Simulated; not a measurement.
Substrate model: Si(100) 2x1 dimer surface, one row of 4 dimers, 5 layers, bottom layer H-capped and fixed, every top atom capped by H; cell 7.7 x 15.3 Å; two neighbouring H replaced by SH; about 7 Å thick over its heavy atoms, 24 atoms held; the lower dihydride is canted and the layers over it are shifted sideways by a few tenths of an Å, alike in all states. All values below come from PBE-D3(BJ) (plane waves to 420 eV, PAW). Sampling: 2x1x1 k points. The slab states were run without spin polarisation. Results hold for this slab, coverage and mesh. Electronic energies at 0 K: ends relaxed, saddle points by climbing-image NEB or a search from the band's top, no zero-point energy. The saddle order is not shown. The relaxed ends are local minima reached from one prepared geometry each.

Consider this step: H2S attacks the fragment of TMA (twice exchanged) and alkane forms, starting from the surface left by an earlier step (the surface fragment of TMA exchanges a second ligand with a neighbouring S-H group), after CH4 has left.

Start:

```csv
atom,x (Å),y (Å),z (Å)
S(62),4.739,8.550,9.670
S(64),8.698,8.521,9.675
Al(a0),6.710,7.526,9.971
C(a9),6.700,5.600,10.321
H(a10),5.798,5.316,10.882
H(a11),6.707,5.006,9.399
H(a12),7.590,5.310,10.898
S(c0),6.742,8.430,12.370
H(c1),5.945,7.472,12.903
H(c2),7.869,7.766,12.725
```

End:

```csv
atom,x (Å),y (Å),z (Å)
S(62),4.637,8.273,9.668
S(64),8.780,8.292,9.668
Al(a0),6.705,8.806,10.186
C(a9),6.870,5.424,11.368
H(a10),6.544,4.461,11.776
H(a11),6.427,5.558,10.375
H(a12),7.962,5.445,11.288
S(c0),6.630,9.884,12.092
H(c1),6.534,6.226,12.036
H(c2),7.980,9.902,12.212
```

Question: Give the geometry at the top of the path.

Answer: 
| atom | x (Å) | y (Å) | z (Å) |
|---|---|---|---|
| S(62) | 4.66 | 8.55 | 9.69 |
| S(64) | 8.76 | 8.54 | 9.69 |
| Al(a0) | 6.71 | 7.82 | 10.12 |
| C(a9) | 6.71 | 5.77 | 10.39 |
| H(a10) | 5.84 | 5.22 | 10.77 |
| H(a11) | 6.68 | 5.62 | 9.29 |
| H(a12) | 7.64 | 5.28 | 10.72 |
| S(c0) | 6.62 | 8.05 | 12.51 |
| H(c1) | 6.64 | 6.72 | 11.60 |
| H(c2) | 7.98 | 7.99 | 12.60 |
It lies 0.59 eV over the start.

Here TMA is trimethylaluminium monomer, Al(CH3)3.
